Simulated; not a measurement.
Start of a relaxation of (Ge)6/(ZnSe)4 zinc blende (110) superlattice on Ge (the substrate's cell is 0.3 % off cubic on its mesh, so the two in-plane strains differ):

```
CELL_PARAMETERS angstrom
      4.07765     0.00000     0.00000
      0.00000     5.75065     0.00000
      0.00000     0.00000    20.34009
ATOMIC_POSITIONS crystal
  Ge 0.00000 0.00000 0.00000
  Ge 0.50000 0.25000 0.00000
  Ge 0.50000 0.50000 0.10024
  Ge 0.00000 0.75000 0.10024
  Ge 0.00000 0.00000 0.20047
  Ge 0.50000 0.25000 0.20047
  Ge 0.50000 0.50000 0.30071
  Ge 0.00000 0.75000 0.30071
  Ge 0.00000 0.00000 0.40095
  Ge 0.50000 0.25000 0.40095
  Ge 0.50000 0.50000 0.50118
  Ge 0.00000 0.75000 0.50118
  Zn 0.00000 0.00000 0.60112
  Se 0.50000 0.25000 0.60112
  Zn 0.50000 0.50000 0.70077
  Se 0.00000 0.75000 0.70077
  Zn 0.00000 0.00000 0.80041
  Se 0.50000 0.25000 0.80041
  Zn 0.50000 0.50000 0.90006
  Se 0.00000 0.75000 0.90006
```

Method: PBE (plane waves to 420 eV, PAW). Spin–orbit coupling is left out. Its k-point mesh 8×6×2, Fermi–Dirac width 0.01 eV.

Held fixed: cell quantities a, b, angles; free forces relaxed under 0.02 eV/Å.

**Question.** What does it relax into, and how much energy is released?

**Answer.** The energy falls by 0.239 eV, and the end has space group Pmn2_1, which the start had and the run cannot lower.

```
CELL_PARAMETERS angstrom
      4.07765     0.00000     0.00000
      0.00000     5.75065     0.00000
      0.00000     0.00000    20.41080
ATOMIC_POSITIONS crystal
  Ge 0.00000 0.00045 0.00570
  Ge 0.50000 0.24751 0.99734
  Ge 0.50000 0.47458 0.10100
  Ge 0.00000 0.72468 0.10049
  Ge 0.00000 0.97857 0.19997
  Ge 0.50000 0.22878 0.20131
  Ge 0.50000 0.47857 0.30121
  Ge 0.00000 0.72878 0.29988
  Ge 0.00000 0.97458 0.40019
  Ge 0.50000 0.22468 0.40069
  Ge 0.50000 0.50045 0.49548
  Ge 0.00000 0.74751 0.50385
  Zn 0.00000 0.00903 0.59807
  Se 0.50000 0.27150 0.60137
  Zn 0.50000 0.53429 0.70017
  Se 0.00000 0.78061 0.70260
  Zn 0.00000 0.03429 0.80101
  Se 0.50000 0.28061 0.79859
  Zn 0.50000 0.50903 0.90311
  Se 0.00000 0.77150 0.89982
```
